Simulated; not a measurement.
**Worked sum: surface energy of the Gd(0001) slab, the mean of its two faces**

We look at the surface energy of the Gd(0001) slab, the mean of its two faces. Reaction: 7 Gd (hcp) → cell A.

A: a slab of Gd (hcp, P6₃/mmc) cut along (0001), 7 atoms, hexagonal cell of 3.66 Å (11.6 Å²), symmetry P-6m2 within 0.02 Å, 17.4 Å thick under 16 Å of vacuum, in-plane vectors held at the crystal's; planes from bottom to top: Gd × 7; all atoms within 0.5 Å of the crystal's sites, in a cell too small to show a reconstruction; spin state with PBE: parallel moments, net moment 53.5 μB a cell.

Method: PAW, neutral cells at 0 K with nuclei at rest, on structures from PBE. The program runs with its default PAW set. Other levels take these structures. The lattices are those relaxed with PBE, so at other levels the solids can be strained, which adds to the spread. A dispersion term (D3(BJ), or D4 for r2SCAN) was computed beside these levels and is taken off wherever the name lacks it. Spin-orbit coupling is left out. Runs with 4f elements can settle in higher electronic states, so these values are less sure. No search over spin orders was made beyond those shown.

Total energies of the cells in eV, at zero smearing width. They compare only within one column; the weights balance every element.

```csv
cell,atoms,weight,PBE,PBE+D3(BJ)
A: Gd(0001) slab,7,+1,-65324.29812,-65326.94900
Gd (hcp),2,−7/2,-18664.43230,-18665.29949
```

PBE: (-65324.29812) − 7/2 × (-18664.43230) = 1.2149 eV; dividing by 2 × 11.572 Å² and converting at 16.022 J/m² per eV/Å² gives 0.84 J/m².

PBE+D3(BJ): (-65326.94900) − 7/2 × (-18665.29949) = 1.5992 eV; dividing by 2 × 11.572 Å² and converting at 16.022 J/m² per eV/Å² gives 1.11 J/m².
